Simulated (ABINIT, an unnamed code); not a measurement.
An unnamed-code input for a self-consistent single point of HfBRh3 (Pm-3m, 5 atoms in the cell) (DFT, PBEsol, plane waves, PAW files made with PBE):

Unnamed-code input:
```yaml
# HfBRh3
crystal:
  lattice:
    - [4.013355, 0.000000, 0.000000]
    - [0.000000, 4.013355, 0.000000]
    - [0.000000, 0.000000, 4.013355]
  atoms:
    - { symbol: Hf, position_ang: [0.000000, 0.000000, 0.000000] }
    - { symbol: B, position_ang: [2.006677, 2.006677, 2.006677] }
    - { symbol: Rh, position_ang: [0.000000, 2.006677, 2.006677] }
    - { symbol: Rh, position_ang: [2.006677, 0.000000, 2.006677] }
    - { symbol: Rh, position_ang: [2.006677, 2.006677, 0.000000] }
basis:
  ecutwfc: 420.0
kpoints:
  mp_grid:
    grid: [6, 6, 6]
hamiltonian:
  xc: pbesol
  pseudopotentials:
    paw: { folder: ./paw }
    kind: paw
scf:
  occupations:
    method: gaussian
    width: 0.05
output:
  forces: true
  eigenvalues: true
  stress: true
```

Q: Give the ABINIT input for the same structure, mesh, smearing and functional.

A: This is the input that was run; spellings and numerical settings could be chosen otherwise.

```
# HfBRh3, JTH v2.0 PBE PAW
pp_dirpath "./"
pseudos "Hf.GGA_PBE-JTH.xml, B.GGA_PBE-JTH.xml, Rh.GGA_PBE-JTH.xml"
acell 7.5841417909 7.5841417909 7.5841417909
rprim
         1.0000000000    0.0000000000    0.0000000000
         0.0000000000    1.0000000000    0.0000000000
         0.0000000000    0.0000000000    1.0000000000
natom 5
ntypat 3
znucl 72 5 45
typat 1 2 3 3 3
xred
         0.0000000000    0.0000000000    0.0000000000
         0.5000000000    0.5000000000    0.5000000000
         0.0000000000    0.5000000000    0.5000000000
         0.5000000000    0.0000000000    0.5000000000
         0.5000000000    0.5000000000    0.0000000000
ecut 21 Ha
pawecutdg 42 Ha
pawovlp -1
pawxcdev 0
ixc -116133
occopt 7
tsmear 0.00183747
nband 42
kptopt 1
ngkpt 6 6 6
nshiftk 1
shiftk 0 0 0
nstep 50
tolvrs 1.0e-10
prtwf 0
prtden 0
prtvol 1
enunit 2
```

Basis, cutoffs, solver keys and any potentials are the target program's own. This input uses DFT, PBEsol, plane waves, PAW (JTH v2.0 PBE PAW, files made for PBE). Both were run: pressure 13.20 GPa in the unnamed code and 12.97 in ABINIT. The unnamed code's pressure is the one without its finite-basis correction.

On the unnamed code: the starting cell comes from a database of computed structures (which also holds hypothetical and non-ambient phases and stackings), without a prior relaxation at this level. For this run, on top of that: lattice scaled by 0.98. Spin polarisation is off. With a pressure of about 13 GPa the cell is away from its equilibrium volume at this level.

On ABINIT: the starting cell comes from a database of computed structures (which also holds hypothetical and non-ambient phases and stackings), without a prior relaxation at this level. For this run, on top of that: lattice scaled by 0.98. Spin polarisation is off. The potentials were made for another functional than the one used. With a pressure of about 13 GPa the cell is away from its equilibrium volume at this level.
